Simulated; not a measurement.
System: interstitial As in zinc-blende AlAs (charge state -1). The step: several atoms move together, As the farthest (a rearrangement that moves the defect's centre by under 1 Å); the atom moves 1.96 Å along (-0.24, 0.00, 0.24) of the unit cell; the moving atom starts with neighbours Al at 2.37, 2 Al at 2.51; As at 2.47 Å and ends with Al at 2.37, 2 Al at 2.51; As at 2.47 Å. DFT values are from the program (plane-wave PAW, 420 eV unless said) in a cell of 64 host sites, spin-restricted, static, with no finite-size correction. The charge state is imposed; whether it is stable for some Fermi level was not computed. Sites that were not tried may lie lower. For the PBE band: the saddle point's order was not checked, and it lies on a symmetry element of the cell, where a band can be held.

```
Level                                                                    Forward barrier (eV)  Cost of the band or of the saddle's single point
-----------------------------------------------------------------------  --------------------  ------------------------------------------------
PBE, one k-point at (0.250, 0.250, 0.250), band relaxed                                  0.78                      very roughly 40 core-minutes
PBE, a 2×2×2 k-point mesh shifted by half a step, same geometries                        0.67                     very roughly 110 core-seconds
r2SCAN at 500 eV, one k-point at (0.250, 0.250, 0.250), same geometries                  0.80                      very roughly 70 core-seconds
```

The program is a first-principles code.
